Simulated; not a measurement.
A periodic model of amorphous Si24O30C8N6H6:

```yaml
crystal:
  lattice:
    - [10.24864, 0.71641, 0.13483]
    - [0.71641, 9.71861, 0.20570]
    - [0.13483, 0.20570, 10.21433]
  atoms:
    - { symbol: Si, position: [0.14019, 0.25690, 0.54440] }
    - { symbol: Si, position: [0.88852, 0.33177, 0.45072] }
    - { symbol: Si, position: [0.39242, 0.55695, 0.69764] }
    - { symbol: Si, position: [0.77450, 0.64339, 0.74608] }
    - { symbol: Si, position: [0.66626, 0.53182, 0.57495] }
    - { symbol: Si, position: [0.09098, 0.09185, 0.32288] }
    - { symbol: Si, position: [0.91221, 0.53257, 0.19378] }
    - { symbol: Si, position: [0.01954, 0.46296, 0.84895] }
    - { symbol: Si, position: [0.67521, 0.79905, 0.91476] }
    - { symbol: Si, position: [0.61214, 0.71731, 0.29444] }
    - { symbol: Si, position: [0.97602, 0.26938, 0.06240] }
    - { symbol: Si, position: [0.70526, 0.61619, 0.09427] }
    - { symbol: Si, position: [0.88151, 0.82942, 0.25673] }
    - { symbol: Si, position: [0.02651, 0.14117, 0.79445] }
    - { symbol: Si, position: [0.18753, 0.84328, 0.88692] }
    - { symbol: Si, position: [0.27539, 0.61204, 0.49159] }
    - { symbol: Si, position: [0.49557, 0.05190, 0.59997] }
    - { symbol: Si, position: [0.71828, 0.09397, 0.78553] }
    - { symbol: Si, position: [0.66838, 0.32163, 0.00937] }
    - { symbol: Si, position: [0.05288, 0.64616, 0.69202] }
    - { symbol: Si, position: [0.40578, 0.84701, 0.81896] }
    - { symbol: Si, position: [0.28528, 0.43774, 0.97881] }
    - { symbol: Si, position: [0.35692, 0.88721, 0.39900] }
    - { symbol: Si, position: [0.05171, 0.96662, 0.07527] }
    - { symbol: O, position: [0.89698, 0.71908, 0.67680] }
    - { symbol: O, position: [0.46356, 0.80961, 0.29008] }
    - { symbol: O, position: [0.81194, 0.27454, 0.08114] }
    - { symbol: O, position: [0.39116, 0.36747, 0.08734] }
    - { symbol: O, position: [0.44321, 0.99754, 0.46456] }
    - { symbol: O, position: [0.17370, 0.20430, 0.39899] }
    - { symbol: O, position: [0.44233, 0.70255, 0.74626] }
    - { symbol: O, position: [0.91408, 0.90370, 0.11374] }
    - { symbol: O, position: [0.63296, 0.63485, 0.44110] }
    - { symbol: O, position: [0.96095, 0.67069, 0.25689] }
    - { symbol: O, position: [0.53655, 0.47602, 0.64318] }
    - { symbol: O, position: [0.31904, 0.77652, 0.50956] }
    - { symbol: O, position: [0.69037, 0.23721, 0.86617] }
    - { symbol: O, position: [0.51206, 0.83907, 0.93665] }
    - { symbol: O, position: [0.11205, 0.65109, 0.54438] }
    - { symbol: O, position: [0.07377, 0.99964, 0.89280] }
    - { symbol: O, position: [0.12264, 0.14017, 0.66479] }
    - { symbol: O, position: [0.88754, 0.09165, 0.73404] }
    - { symbol: O, position: [0.88628, 0.42070, 0.31395] }
    - { symbol: O, position: [0.35714, 0.47505, 0.84176] }
    - { symbol: O, position: [0.41860, 0.98564, 0.72646] }
    - { symbol: O, position: [0.72486, 0.95647, 0.89001] }
    - { symbol: O, position: [0.75428, 0.38325, 0.53173] }
    - { symbol: O, position: [0.64272, 0.49421, 0.01233] }
    - { symbol: O, position: [0.00910, 0.37138, 0.54482] }
    - { symbol: O, position: [0.72358, 0.82991, 0.28077] }
    - { symbol: O, position: [0.16370, 0.82808, 0.04717] }
    - { symbol: O, position: [0.21685, 0.95871, 0.33506] }
    - { symbol: O, position: [0.12216, 0.75133, 0.78695] }
    - { symbol: O, position: [0.85730, 0.52397, 0.84900] }
    - { symbol: C, position: [0.49826, 0.13576, 0.09264] }
    - { symbol: C, position: [0.06914, 0.12249, 0.14792] }
    - { symbol: C, position: [0.51007, 0.27235, 0.07477] }
    - { symbol: C, position: [0.76510, 0.00323, 0.52659] }
    - { symbol: C, position: [0.11221, 0.48133, 0.99754] }
    - { symbol: C, position: [0.87025, 0.03603, 0.44971] }
    - { symbol: C, position: [0.66302, 0.07100, 0.62071] }
    - { symbol: C, position: [0.38184, 0.22392, 0.59999] }
    - { symbol: N, position: [0.38673, 0.07850, 0.11165] }
    - { symbol: N, position: [0.29065, 0.31309, 0.59099] }
    - { symbol: N, position: [0.94877, 0.92191, 0.37909] }
    - { symbol: N, position: [0.02789, 0.42900, 0.10113] }
    - { symbol: N, position: [0.00599, 0.27908, 0.88553] }
    - { symbol: N, position: [0.93358, 0.15255, 0.42422] }
    - { symbol: H, position: [0.99959, 0.85033, 0.44312] }
    - { symbol: H, position: [0.75555, 0.89510, 0.51109] }
    - { symbol: H, position: [0.29651, 0.13490, 0.12760] }
    - { symbol: H, position: [0.39448, 0.97496, 0.13066] }
    - { symbol: H, position: [0.58827, 0.06168, 0.08674] }
    - { symbol: H, position: [0.89046, 0.04203, 0.64674] }
```

Methods: PBE, scalar-relativistic without spin-orbit coupling; r2SCAN, scalar-relativistic without spin-orbit coupling; HSE06, scalar-relativistic without spin-orbit coupling. Neutral PBE cell, which sets geometry, pressure and energy: sampling: a 2×2×2 Γ-centred mesh; Fermi-Dirac width 0.02 eV; no spin polarisation. Exact exchange is cut at the faces of this 10 Å cell, which leaves hybrid gaps a finite-size error.

A CHGNet melt-quench gave the starting glass, which DFT then relaxed. O and N atoms were pushed apart under 1.9 Å during the dynamics, to hinder bonds among them. The hot cell started wider than the set density and was brought back towards it in steps. It is the lowest in DFT energy of 2 quenches. It is a model cell: composition and starting density were chosen by hand, and all elements were melted together. No dispersion term was used. Its density started from a set value of 2.20 and ended at 2.20 g/cm³. The quench (nominally 710 K/ps over its main leg) was far faster than any real one, so the model tends to hold more defects than a real film. One small periodic cell is one sample of the glass; other quenches scatter about these values. The volume was held where the preparation left it and the shape relaxed.

Task: Give the pressure and the spacing of the highest filled and lowest empty levels.

Result: 
```yaml
Pressure on a 2×2×2 Γ-centred mesh: -1.37 GPa
Largest force and stress component on that mesh (the relaxation ran on the zone centre alone): 0.10 eV/Å and 1.4 GPa
Gap between localised states on a 2×2×2 Γ-centred mesh (PBE): 0.51 eV
Gap between localised states at the zone centre (PBE): 0.51 eV
Gap between localised states at the zone centre (r2SCAN): 0.63 eV
Gap between localised states at the zone centre (HSE06): 1.26 eV
Distance between the nearest levels spread over more than a fifth of the atoms or a third of the atoms of their main element (six at least) (PBE, zone centre): 2.45 eV
```

Task: At PBE and the zone centre, how localised are the states just below and above the Fermi level (participation number: the atoms over which a state spreads)?

Result: The highest filled state is spread over 3.5 atoms' worth, largest on Si16, with weights by element (charge in smoothed Voronoi cells) Si 0.69, O 0.25, C 0.03. The lowest empty state is spread over 3.7 atoms' worth, largest on C62, with weights by element (charge in smoothed Voronoi cells) C 0.52, N 0.21, Si 0.15.

At PBE the levels at both edges of the gap are localised (band-tail or defect states), and the nearest spread-out levels lie 2.4 eV apart at the zone centre.

Cut-offs for bonds: Si-Si 2.60 Å, Si-O 2.04 Å, Si-C 2.19 Å, Si-N 2.12 Å, Si-H 1.70 Å, O-O 1.58 Å, O-C 1.70 Å, O-N 1.64 Å, O-H 1.24 Å, C-C 1.78 Å, C-N 1.72 Å, C-H 1.32 Å, N-N 1.70 Å, N-H 1.28 Å, H-H 0.90 Å. Two cations that share two anions don't count as bonded, nor two that share one unless they lie closer than Si-Si 2.38 Å, Si-C 2.00 Å, C-C 1.63 Å.

A PBE run started with 1 μB on atoms that lack a bond or may hold spare charge lost its moments; other starts weren't tried.
